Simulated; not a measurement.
Start from MoS$_{2}$ in the 3R-MoS2 type structure (space group R3m, No. 160; layered, stacked along the Cartesian z axis).

```cif
data_Mo3S6
_chemical_formula_sum 'Mo3 S6'
_space_group_name_H-M_alt 'R3m :H'
_space_group_IT_number 160
_space_group_name_Hall 'R 3 -2"'
_cell_length_a 3.17540
_cell_length_b 3.17540
_cell_length_c 18.58603
_cell_angle_alpha 90.000
_cell_angle_beta 90.000
_cell_angle_gamma 120.000
loop_
_atom_site_label
_atom_site_type_symbol
_atom_site_symmetry_multiplicity
_atom_site_Wyckoff_symbol
_atom_site_fract_x
_atom_site_fract_y
_atom_site_fract_z
_atom_site_occupancy
Mo1 Mo 3 a 0.00000 0.00000 0.00000 1
S1 S 3 a 0.00000 0.00000 0.24971 1
S2 S 3 a 0.00000 0.00000 0.41700 1
```
(The calculation used a cell of 3 atoms; values per cell refer to that cell.)

The values are results of plane-wave PAW DFT at the r2SCAN+rVV10 level (unnamed code 500 eV), without spin-orbit coupling, earlier PAW set, not measurements.

One change was made to it. Results:

```json
[
 {"quantity": "band gap", "base": "1.02 eV", "after": "zero"},
 {"quantity": "shortest interatomic distance", "base": "2.403 Å", "after": "2.241 Å"}
]
```

### Question
Name the change that was made.
A) pressure 100 GPa
B) pressure 50 GPa
C) pressure −1 GPa
D) pressure 7 GPa

### Answer
A, pressure 100 GPa. For comparison, the shortest interatomic distance in the other runs: pressure −1 GPa gives 2.407 Å; pressure 50 GPa gives 2.297 Å; pressure 7 GPa gives 2.382 Å.

A case with no gap was solved on a k-mesh chosen for an insulator, which is coarse for it. Load acts through the strain it causes; cell and atoms are relaxed under it. Whether these cells are dynamically stable was not tested. Competing high-pressure phases were not computed. The final runs are not spin-polarised.
